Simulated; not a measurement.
A structure of CaF2-ML on GaS (the planes next to the gap being S below and F above; CaF2-ML a predicted or substrate-bound sheet, here free; layers strained to one cell) off equilibrium:

```
CELL_PARAMETERS angstrom
      3.59134     0.00000     0.00000
     -1.79567     3.11019     0.00000
      0.00000     0.00000    27.64000
ATOMIC_POSITIONS crystal
  S  0.66667 0.33333 0.32562
  Ga 0.33333 0.66667 0.36505
  Ga 0.33333 0.66667 0.45405
  S  0.66667 0.33333 0.49349
  F  0.66667 0.33333 0.60564
  Ca 0.00000 0.00000 0.64001
  F  0.33333 0.66667 0.67438
```

Computed with PBE (plane waves to 420 eV, PAW) without a dispersion term, so the van der Waals attraction between the layers is missing from the forces. Scalar-relativistic, without spin–orbit coupling. Its k-point mesh 9×9×1, Fermi–Dirac width 0.01 eV. A dipole correction is on.

Q: What forces act on the atoms (eV/Å, in the order given)?

A: 
```json
[
 {"atom": "S1", "Fx": "0.000", "Fy": "0.000", "Fz": "-0.099"},
 {"atom": "Ga2", "Fx": "0.000", "Fy": "0.000", "Fz": "0.027"},
 {"atom": "Ga3", "Fx": "0.000", "Fy": "0.000", "Fz": "-0.093"},
 {"atom": "S4", "Fx": "0.000", "Fy": "0.000", "Fz": "-0.046"},
 {"atom": "F5", "Fx": "0.000", "Fy": "0.000", "Fz": "0.088"},
 {"atom": "Ca6", "Fx": "0.000", "Fy": "0.000", "Fz": "0.033"},
 {"atom": "F7", "Fx": "0.000", "Fy": "0.000", "Fz": "0.090"}
]
```
